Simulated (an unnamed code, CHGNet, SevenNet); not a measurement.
# CsCl-type FeTi: equilibrium lattice constant a by level of theory

No measured value is used here.

| level (code) | value (Å) |
|---|---|
| CHGNet 0.3.0 (CHGNet) | 2.956 |
| CHGNet-r²SCAN (CHGNet) | 2.944 |
| SevenNet-l3i5 (SevenNet) | 2.956 |
| LDA (unnamed code) | … |
| PBE-D3(BJ) (unnamed code) | … |
| r²SCAN+rVV10 (unnamed code) | 2.931 |

Complete the blanks.


- LDA (unnamed code), value (Å): 2.886
- PBE-D3(BJ) (unnamed code), value (Å): 2.919

The crystal itself was run without spin with LDA, PBE-D3(BJ), r²SCAN+rVV10. Cutoffs differ between the levels. The unnamed code's density-functional and Hartree–Fock values are scalar-relativistic unless marked +SOC, with PAW data made under PBE.

Machine-learned potentials (CHGNet 0.3.0, CHGNet-r²SCAN, SevenNet-l3i5) are trained on DFT data, which may include these solids.
